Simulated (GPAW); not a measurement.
**A self-consistent single point of Cs2SnI6 (Fm-3m, 9 atoms in the cell) with GPAW**

Method of the run: PBE, GPAW PAW datasets PBE (gpaw-data 1.0.1) (plane waves; GPAW).

Input:

```python
from ase import Atoms
from ase.units import GPa
from gpaw import GPAW, PW, FermiDirac

atoms = Atoms(['Cs', 'Cs', 'Sn', 'I', 'I', 'I', 'I', 'I', 'I'],
              cell=[[0.000000, 5.889750, 5.889750],
                    [5.889750, 0.000000, 5.889750],
                    [5.889750, 5.889750, 0.000000]],
              scaled_positions=[[0.250000, 0.250000, 0.250000],
                                [0.750000, 0.750000, 0.750000],
                                [0.000000, 0.000000, 0.000000],
                                [0.244950, 0.755050, 0.755050],
                                [0.755050, 0.244950, 0.244950],
                                [0.755050, 0.244950, 0.755050],
                                [0.244950, 0.755050, 0.244950],
                                [0.755050, 0.755050, 0.244950],
                                [0.244950, 0.244950, 0.755050]],
              pbc=True)

calc = GPAW(mode=PW(600),
            xc='PBE',
            kpts=(3, 3, 3),
            occupations=FermiDirac(0.02),
            nbands=-4,
            convergence={'bands': -2},
            symmetry={'symmorphic': False, 'tolerance': 0.0005},
            maxiter=100,
            txt='-')

atoms.calc = calc

energy = atoms.get_potential_energy()
print('Energy (eV):', round(energy, 6))
forces = atoms.get_forces()
print('Forces (eV/Ang):')
print(forces.round(5))
stress = atoms.get_stress()
print('Stress (GPa, Voigt):', (stress / GPa).round(4))
```

Log, with long lists cut:

```
Input parameters:
  convergence: {bands: -2}
  kpts: [3 3 3]
  maxiter: 100
  mode: {ecut: 600.0,
         name: pw}
  nbands: -4
  occupations: {fixmagmom: False,
                name: fermi-dirac,
                width: 0.02}
  symmetry: {symmorphic: False,
             tolerance: 0.0005}
  xc: PBE

species:
  Cs:
    name: Caesium
    Z: 55.0
    valence: 9
    core: 46
    charge: 0.0
    file: Cs.PBE.gz

    # Using partial waves for Cs as LCAO basis

  Sn:
    name: Tin
    Z: 50.0
    valence: 14
    core: 36
    charge: 0.0
    file: Sn.PBE.gz

    # Using partial waves for Sn as LCAO basis

  I:
    name: Iodine
    Z: 53.0
    valence: 7
    core: 46
    charge: 0.0
    file: I.PBE.gz

    # Using partial waves for I as LCAO basis

Reference energy: -1752855.620277  # eV

Spin-paired calculation

Convergence criteria:
 Maximum [total energy] change in last 3 cyles: 0.0005 eV / valence electron
 Maximum integral of absolute [dens]ity change: 0.0001 electrons / valence electron
 Maximum integral of absolute [eigenst]ate change: 4e-08 eV^2 / valence electron
 Maximum number of scf [iter]ations: 100

Symmetries present (total): 48
Symmetries with fractional translations: 0
27 k-points: 3 x 3 x 3 Monkhorst-Pack grid
4 k-points in the irreducible part of the Brillouin zone
       k-points in crystal coordinates                weights
   0:     0.00000000    0.00000000    0.00000000          1/27
   1:     0.33333333    0.33333333   -0.33333333         12/27
   2:     0.33333333    0.33333333    0.00000000          6/27
   3:     0.33333333    0.33333333    0.33333333          8/27

Wave functions: Plane wave expansion
  Cutoff energy: 600.000 eV
  Number of coefficients (min, max): 13604, 13666
  Pulay-stress correction: 0.000000 eV/Ang^3 (de/decut=0.000000)

Occupation numbers: Fermi-Dirac:
  width: 0.0200  # eV

Eigensolver

Densities:
  Coarse grid: 48*48*48 grid
  Fine grid: 96*96*96 grid
  Total Charge: 0.000000

Density mixing:
  Method: separate
  Backend: pulay
  Linear mixing parameter: 0.05
  old densities: 5
  Damping of long wavelength oscillations: 50

Hamiltonian:
  XC and Coulomb potentials evaluated on a 96*96*96 grid
  External potential:
    NoExternalPotential

XC parameters: PBE with 2 nearest neighbor stencil

Number of atoms: 9
Number of atomic orbitals: 43
Number of bands in calculation: 41
Number of valence electrons: 74
Bands to converge: 39

Density initialized from atomic densities
  41 bands from LCAO basis set

Atomic positions and initial magnetic moments

Positions:
   0 Cs     2.944875    2.944875    2.944875    ( 0.0000,  0.0000,  0.0000)
   1 Cs     8.834625    8.834625    8.834625    ( 0.0000,  0.0000,  0.0000)
   2 Sn     0.000000    0.000000    0.000000    ( 0.0000,  0.0000,  0.0000)
   3 I      8.894111    5.889750    5.889750    ( 0.0000,  0.0000,  0.0000)
   4 I      2.885389    5.889750    5.889750    ( 0.0000,  0.0000,  0.0000)
   5 I      5.889750    8.894111    5.889750    ( 0.0000,  0.0000,  0.0000)
   6 I      5.889750    2.885389    5.889750    ( 0.0000,  0.0000,  0.0000)
   7 I      5.889750    5.889750    8.894111    ( 0.0000,  0.0000,  0.0000)
   8 I      5.889750    5.889750    2.885389    ( 0.0000,  0.0000,  0.0000)

Unit cell:
           periodic     x           y           z      points  spacing
  1. axis:    yes    0.000000    5.889750    5.889750    48     0.1417
  2. axis:    yes    5.889750    0.000000    5.889750    48     0.1417
  3. axis:    yes    5.889750    5.889750    0.000000    48     0.1417

  Lengths:   8.329364   8.329364   8.329364
  Angles:   60.000000  60.000000  60.000000

Effective grid spacing dv^(1/3) = 0.1546

     iter     time        total  log10-change:
                         energy   eigst   dens
iter:   1 --:--:--   -23.554178   -0.21
iter:   2 --:--:--   -23.453049   -1.46  -1.30
iter:   3 --:--:--   -23.079652   -2.06  -1.33
iter:   4 --:--:--   -23.119163   -2.10  -1.50
iter:   5 --:--:--   -22.992954   -2.55  -1.72
iter:   6 --:--:--   -22.993740   -3.89  -1.98
iter:   7 --:--:--   -22.990084c  -4.28  -1.99
iter:   8 --:--:--   -22.992329c  -3.59  -2.01
iter:   9 --:--:--   -22.991873c  -4.83  -2.77
iter:  10 --:--:--   -22.991942c  -5.63  -2.83
iter:  11 --:--:--   -22.991721c  -5.59  -2.80
iter:  12 --:--:--   -22.991586c  -5.14  -2.97
   [... 4 lines left out ...]
iter:  17 --:--:--   -22.991592c  -7.32  -3.50
iter:  18 --:--:--   -22.991614c  -6.68  -3.58
iter:  19 --:--:--   -22.991616c  -7.27  -3.56
iter:  20 --:--:--   -22.991608c  -6.65  -3.60
iter:  21 --:--:--   -22.991601c  -7.05  -3.80
iter:  22 --:--:--   -22.991599c  -7.75c -3.89
iter:  23 --:--:--   -22.991598c  -7.81c -3.91
iter:  24 --:--:--   -22.991596c  -8.59c -4.58c

Converged after 24 iterations.

Dipole moment: (-0.000000, -0.000000, -0.000000) |e|*Ang

Energy contributions relative to reference atoms: (reference = -1752855.620277)

Kinetic:        +43.832892
Potential:      -40.907494
External:        +0.000000
XC:             -25.697456
Entropy (-ST):   -0.000907
Local:           -0.219085
SIC:             +0.000000
--------------------------
Free energy:    -22.992050
Extrapolated:   -22.991596

Showing only first 2 kpts
 Kpt  Band  Eigenvalues  Occupancy
  0    35      2.34628    1.97548
  0    36      2.34628    1.97548
  0    37      2.48762    0.12854
  0    38      6.34514    0.00000

  1    35      1.84385    2.00000
  1    36      2.12388    2.00000
  1    37      3.64224    0.00000
  1    38      6.45329    0.00000

Fermi level: 2.43406

Gap: 0.141 eV
Transition (v -> c):
  (s=0, k=0, n=36, [0.00, 0.00, 0.00]) -> (s=0, k=0, n=37, [0.00, 0.00, 0.00])
No difference between direct/indirect transitions
Energy (eV): -22.991596

Forces in eV/Ang:
  0 Cs    0.00000    0.00000    0.00000
  1 Cs    0.00000    0.00000    0.00000
  2 Sn    0.00000    0.00000   -0.00000
  3 I    -0.08164   -0.00000   -0.00000
  4 I     0.08164   -0.00000   -0.00000
  5 I     0.00000   -0.08164   -0.00000
  6 I    -0.00000    0.08164    0.00000
  7 I     0.00000   -0.00000   -0.08164
  8 I     0.00000    0.00000    0.08164

Stress tensor:
    -0.004861    -0.000000    -0.000000
    -0.000000    -0.004861     0.000000
    -0.000000     0.000000    -0.004861
Stress (GPa, Voigt): [-0.7789 -0.7789 -0.7789  0.     -0.     -0.    ]
```

The run converged in 24 iterations. GPAW prints stress with tension positive.

The starting cell comes from a database of computed structures (which also holds hypothetical and non-ambient phases and stackings), without a prior relaxation at this level. Spin-orbit coupling is off.

Cost on one core of a shared machine: roughly 50 s.
